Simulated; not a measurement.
The parent structure is Mg2Si (space group Fm-3m, No. 225; a = 6.3397 Å). Axes: x, y, z lie along the cube axes.

Method: Kohn–Sham DFT with the r2SCAN functional, run with PAW and 500 eV plane waves, no SOC, earlier PAW set.

A first run, uniaxial strain ε_zz = +1.50 %, gives secant values C11 ≈ 120 GPa and C12 ≈ 22 GPa from its stress. A second run applies biaxial strain +2.41 %, plane normal [001], relaxed out of plane.

Task: What does linear elasticity predict for −ε⊥/ε∥ in the second run, and what does the run give?

Result: Linear elasticity: 2 C12/C11 = 0.37. The run gives 0.34; any difference comes from nonlinear terms at these strains and numerical noise.

Stability against distortions was not tested.
